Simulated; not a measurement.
Start from CsCl in the CsCl type structure (space group Pm-3m, No. 221; a = 4.2053 Å). Axes: x, y, z lie along the cube axes.

All numbers come from PBE, PAW, 420 eV (no spin-orbit coupling).

A first run, uniaxial strain ε_xx = +1.90 %, gives secant values C11 ≈ 31 GPa and C12 ≈ 4.9 GPa from its stress. A second run applies biaxial strain +2.21 %, plane normal [001], relaxed out of plane.

### Question
What does linear elasticity predict for −ε⊥/ε∥ in the second run, and what does the run give?

### Answer
Linear elasticity: 2 C12/C11 = 0.32. The run gives 0.27; any difference comes from nonlinear terms at these strains and numerical noise.

No phonon test of stability was made.
